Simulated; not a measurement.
Generalised stacking-fault line: Zr (hcp), pyramidal I {10-11} plane, cut in the gap of 2.05 Å, slip along 1/3<11-20>

These are PBE (plane waves to 420 eV, PAW) values and carry that method's errors.

One fault in a tilted periodic cell of 12 layers (14.769 Å high, held); atoms relax along the normal alone, which with the held height raises the peaks somewhat. Slip vector 3.231 Å long. k-points: Γ-centred 13×7×3 mesh; occupations: Fermi-Dirac, 0.10 eV; spin polarisation not allowed. Spin-orbit coupling is left out.

```
fraction of slip | γ (mJ/m²)
    0.000 |  0
    0.083 | ### 65
    0.167 | ########## 214
    0.250 | ################## 387
    0.333 | ######################## 531
    0.417 | ############################# 622
    0.500 | ############################## 653
    0.583 | ############################# 622
    0.667 | ######################## 531
    0.750 | ################## 386
    0.833 | ########## 214
    0.917 | ### 65
```

The highest fault energy on the line comes out as 653 mJ/m² at 0.50 of the slip and the inner minima (faults that can rest on this line) is none on the points computed. The steepest rise (ideal shear stress of rigid slip, from neighbouring points) is 6.4 GPa. The pressure of the held cell at the peak is 0.57 GPa.
